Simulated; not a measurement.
Structure of amorphous Si₃₀N₄₀W (periodic cell):

```xyz
71
Lattice="9.4155 -0.0700 0.1196 -0.0700 9.7396 0.2448 0.1196 0.2448 9.1462" Properties=species:S:1:pos:R:3 pbc="T T T"
Si     7.3103     0.9891     6.5353
Si     2.5483     8.9618     5.4648
Si     0.5243     7.1239     0.2111
Si     0.5867     9.8903     7.5991
Si     4.4920     8.1608     3.6069
Si     8.7304     4.3429     0.8797
Si     6.8240     8.5220     3.9580
Si     9.1915     5.9714     3.0674
Si     5.0891     9.1240     7.5109
Si     3.5250     6.3683     1.3675
Si     8.8308     2.5152     5.4802
Si     3.0073     2.1263     4.3730
Si     5.8946     2.9511     4.4010
Si     1.8945     4.0815     2.3581
Si     9.2572     7.4799     5.5425
Si     5.4418     1.3801     2.4263
Si     2.3442     6.2883     4.3820
Si     2.6613     7.1645     7.2824
Si     8.3415     5.3619     7.5333
Si     3.8931     4.3384     6.2609
Si     7.5335     8.1559     7.7844
Si     5.9898     5.5865     3.9335
Si     8.9603     8.8143     2.5578
Si     5.6364     1.6650     8.9254
Si     0.7396     1.5130     3.6194
Si     8.1002     3.0500     8.1669
Si     1.0995     1.8587     0.5632
Si     3.8870     3.6762     0.3675
Si     3.2373     2.0675     7.4190
Si     5.8725     8.4422     1.2543
N      0.5030     0.7329     2.0143
N      9.0798     8.6733     8.6599
N      2.8041     5.5259     2.8505
N      7.5274     5.5101     3.2063
N      2.0760     0.6860     4.5819
N      5.3475     4.4514     5.1848
N      8.0703     6.8660     6.6835
N      4.5081     2.1955     3.6727
N      7.2253     4.4936     8.5967
N      4.5902     0.9884     7.6978
N      7.0930     2.1262     5.3028
N      2.4187     7.1300     9.0366
N      5.7260     7.2095     4.3940
N      9.0580     1.0315     6.5008
N      6.6247     9.1749     6.5993
N      3.6905     8.4936     6.7591
N      2.9162     5.8202     6.0822
N      3.8777     3.6669     7.8674
N      2.9017     7.9164     4.1746
N      1.8008     1.2425     8.2109
N      3.0971     2.8155     5.8789
N      1.7583     2.9127     3.5486
N      5.1570     2.6647     0.9172
N      2.3470     3.0836     0.9957
N      8.8057     3.8272     6.6913
N      6.0655     8.1831     8.7438
N      9.1448     2.7324     0.2808
N      1.2314     8.2753     6.4439
N      4.4598     7.6772     1.9497
N      9.3167     5.8787     8.8904
N      4.5493     5.1732     0.7735
N      8.5606     8.5965     4.3674
N      6.7076     2.7453     2.7994
N      0.3665     4.7047     2.0900
N      7.2958     8.4651     2.2352
N      5.4534     9.6127     3.8303
N      0.3158     7.4149     1.9132
N      5.5001     0.3355     1.0613
N      7.1082     1.6853     8.0882
N      0.5966     6.3076     4.4913
W      6.4137     4.2860     1.7558
```

Method: PBE, spin-unpolarised, scalar-relativistic without spin-orbit coupling (plane waves to 420 eV, PAW). The usual formal charges leave 6 electrons over, so the level spacing at the Fermi energy parts defect or band states and needn't be the band gap.

Preparation: random packing, a CHGNet melt and quench, and a DFT relaxation. N atoms were pushed apart under 1.9 Å during the dynamics, to hinder bonds among them. The hot cell started wider than the set density and was brought back towards it in steps. It is the lowest in DFT energy of 2 quenches. It is a model cell: composition and starting density were chosen by hand, and all elements were melted together. No dispersion term was used. Its density started from a set value of 3.27 and ended at 3.14 g/cm³. Cooling (nominally 450 K/ps over its main leg) ran many orders faster than in experiment, which tends to leave more defects and strain. One small periodic cell is one sample of the glass; other quenches scatter about these values. Volume and shape were free in the relaxation. Stress components on the final sampling reach 0.8 GPa. Cycles of charging lowered its energy after that relaxation.

Cut-offs for bonds: Si-Si 2.60 Å, Si-N 2.26 Å, Si-W 2.74 Å, N-N 1.70 Å, N-W 2.56 Å, W-W 3.04 Å. Two cations that share two anions don't count as bonded, nor two that share one unless they lie closer than Si-Si 2.38 Å, Si-W 2.66 Å, W-W 2.95 Å.

Question: Give the coordination numbers, mean bond lengths and angles. For the angles, count close contacts to cations as well as bonds.

Answer: 
```yaml
Mean coordination of Si by anions: 3.93 (3 with 3, 26 with 4, 1 with 5); 4 close contacts or bonds to cations besides
Mean coordination of N: 3.08 (37 with 3, 3 with 4)
Mean coordination of W by anions: 5.00 (1 with 5); 2 close contacts or bonds to cations besides
Mean Si-N bond: 1.771 Å (spread 0.081 Å, 118 counted)
Mean N-W bond: 2.199 Å (spread 0.174 Å, 5 counted)
Mean Si-Si bond: 2.436 Å (spread 0.000 Å, 1 counted)
Mean Si-W close contact: 2.525 Å (spread 0.047 Å, 2 counted)
Bond angle at Si: mean 108.6°, spread 15.2°
Bond angle at N: mean 114.9°, spread 17.7°
Bond angle at W: mean 100.9°, spread 30.4°
```

Question: Which atoms depart from the most common coordination of their element, if bonds and close contacts to cations count as well as those to anions?

Answer: Si6 has 5 (N64 1.72 Å, N57 1.77 Å, N60 1.78 Å, N39 2.17 Å, W71 2.48 Å); Si16 has 5 (N68 1.72 Å, N38 1.76 Å, N63 1.90 Å, N66 1.90 Å, N53 2.00 Å); N39 has 4 (Si26 1.74 Å, Si19 1.77 Å, Si6 2.17 Å, W71 2.41 Å); N53 has 4 (Si28 1.71 Å, Si24 1.72 Å, Si16 2.00 Å, W71 2.22 Å); N58 has 4 (Si2 1.78 Å, Si15 1.87 Å, Si18 2.00 Å, Si4 2.09 Å).

Question: What Bader charges do the atoms carry, from a run on the zone centre alone?

Answer: Means (range): Si +2.98 e (+2.23 to +3.16), N -2.27 e (-2.38 to -1.75), W +1.56 e (+1.56 to +1.56).
| atom | charge (e) |
|---|---|
| Si1 | +3.13 |
| Si2 | +3.09 |
| Si3 | +3.06 |
| Si4 | +2.98 |
| Si5 | +3.10 |
| Si6 | +2.53 |
| Si7 | +3.03 |
| Si8 | +3.09 |
| Si9 | +3.07 |
| Si10 | +3.03 |
| Si11 | +2.23 |
| Si12 | +3.16 |
| Si13 | +3.06 |
| Si14 | +3.13 |
| Si15 | +3.06 |
| Si16 | +3.05 |
| Si17 | +3.06 |
| Si18 | +2.96 |
| Si19 | +3.05 |
| Si20 | +3.06 |
| Si21 | +3.01 |
| Si22 | +2.42 |
| Si23 | +3.04 |
| Si24 | +3.12 |
| Si25 | +2.31 |
| Si26 | +3.09 |
| Si27 | +3.02 |
| Si28 | +3.13 |
| Si29 | +3.05 |
| Si30 | +3.13 |
| N31 | -2.22 |
| N32 | -2.25 |
| N33 | -2.28 |
| N34 | -2.05 |
| N35 | -2.30 |
| N36 | -2.29 |
| N37 | -2.31 |
| N38 | -2.33 |
| N39 | -2.10 |
| N40 | -2.33 |
| N41 | -2.32 |
| N42 | -2.22 |
| N43 | -2.32 |
| N44 | -2.31 |
| N45 | -2.30 |
| N46 | -2.31 |
| N47 | -2.25 |
| N48 | -2.32 |
| N49 | -2.37 |
| N50 | -2.26 |
| N51 | -2.34 |
| N52 | -2.36 |
| N53 | -2.19 |
| N54 | -2.32 |
| N55 | -2.25 |
| N56 | -2.28 |
| N57 | -2.33 |
| N58 | -2.27 |
| N59 | -2.34 |
| N60 | -2.33 |
| N61 | -2.13 |
| N62 | -2.26 |
| N63 | -1.75 |
| N64 | -2.36 |
| N65 | -2.32 |
| N66 | -2.25 |
| N67 | -2.31 |
| N68 | -2.33 |
| N69 | -2.38 |
| N70 | -2.32 |
| W71 | +1.56 |
